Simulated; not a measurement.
Terminations of the (100) surface of rock-salt TaC, measured from the surface 'clean 1x1'. Atoms come from or go to: Al: fcc Al, C: graphite, Co: hcp Co, ferromagnetic, N: ½ N2(g), O: ½ O2(g), Ru: hcp Ru, Ta: bcc Ta, Ti: hcp Ti, V: bcc V. ΔE is the energy of forming the row's surface from that one (negative: more stable at these reservoirs); the vacuum level's shift is aligned on the shared bottom. No zero-point or thermal terms. These are constructed structures in small cells; real faces may alloy, dewet or reconstruct in larger ones, and not all known structures of the face are among them. Slabs of six planes, about 11 Å thick (about 14 Å with an added metal layer), Fermi-Dirac smearing of 0.1 eV. Bottom of the slabs: a bare face, its two planes held. Relaxed from the named starts with such symmetry as they have, on meshes of like density; energies extrapolated to zero smearing; no spin-orbit coupling, no U. Spin-polarised runs, if any, are marked in brackets, and their order is one that fits the cell; the others ran without spin. A dash marks a value that is undefined for that row (no clear gap, or no work function of a gapped slab) or was not read reliably on its mesh.

These are PBE (plane waves to 420 eV, PAW) values and carry that method's errors.

```
surface                                                              atoms added per 1x1  ΔE per 1x1 (eV)  shift of the vacuum level (eV)  work function (eV)
--------------------------------------------------------------  ------------------------  ---------------  ------------------------------  ------------------
half the C sites of the top plane empty, c(2x2)                                   -0.5 C                ?                            0.45                4.15
Ti on all Ta sites of the second plane                                      -1 Ta, +1 Ti                ?                           -0.05                3.64
a layer of Co, one atom over each Ta [spin, 1.8 μB a cell]                         +1 Co                ?                            0.48                4.21
N on all C sites of the second plane                                          -1 C, +1 N                ?                            0.13                3.80
top plane replaced by RuO                                       -1 C, +1 O, +1 Ru, -1 Ta             0.59                           -0.01                3.72
Ru on all Ta sites of the top plane                                         +1 Ru, -1 Ta             3.34                            1.10                4.84
top plane replaced by VO [spin, 1.8 μB a cell]                   -1 C, +1 O, -1 Ta, +1 V            -2.16                           -0.99                2.71
V on all Ta sites of the top plane [spin start, no net moment]               -1 Ta, +1 V             0.89                            0.68                4.37
a layer of Ta, one atom over each C                                                +1 Ta             0.90                            0.57                4.26
Al on half the Ta sites of the top plane, c(2x2)                        +0.5 Al, -0.5 Ta                ?                            0.38                4.09
```

Q: Some entries are withheld; supply them.

A: 
- half the C sites of the top plane empty, c(2x2), ΔE per 1x1 (eV): 0.86
- Ti on all Ta sites of the second plane, ΔE per 1x1 (eV): -0.87
- a layer of Co, one atom over each Ta [spin, 1.8 μB a cell], ΔE per 1x1 (eV): 2.83
- N on all C sites of the second plane, ΔE per 1x1 (eV): -0.27
- Al on half the Ta sites of the top plane, c(2x2), ΔE per 1x1 (eV): 1.06
